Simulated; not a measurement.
AlAs: 7 layers

Base system: AlAs in the zinc blende structure (space group F-43m, No. 216; a = 5.728 Å). Axes: x, y, z lie along the cube axes.

It is then changed as follows: a free-standing slab of 7 layers (14 atoms, 2 a layer) is cut normal to [110], with 15 Å of vacuum and the in-plane cell held at bulk.

Computed with PBE (PAW; 420 eV plane waves; no SOC). Γ-centred 8×6×1 mesh, Fermi–Dirac width 0.05 eV, for the changed cell.

```csv
quantity,base,changed,shift
layer's space group (with vacuum),–,Pmm2 (No. 25),–
shortest interatomic distance,2.480 Å,2.442 Å,-0.0387 Å
band gap,1.50 eV,0.88 eV,-0.627 eV
gap character,–,"indirect, Γ → X",–
smallest direct gap,1.78 eV,1.43 eV,-0.35 eV
"valence-band top at Γ (three highest levels, from the VBM)","0.00, 0.00, 0.00 eV","0.00, -0.12, -0.21 eV",–
excess energy per area of both faces (slab less bulk energy over the cell's area: twice a surface energy),–,1.42 J/m²,–
thickness between the outermost nuclei,–,12.60 Å,–
change of the spacing d12 from its bulk value of 2.025 Å,–,-8.6 %,–
change of the spacing d23 from its bulk value of 2.025 Å,–,+1.7 %,–
```

Slab and bulk use different k-meshes, which limits the precision of the excess energy. Whether these cells are dynamically stable was not tested. Labels are those of the standard path for the cell's own space group.
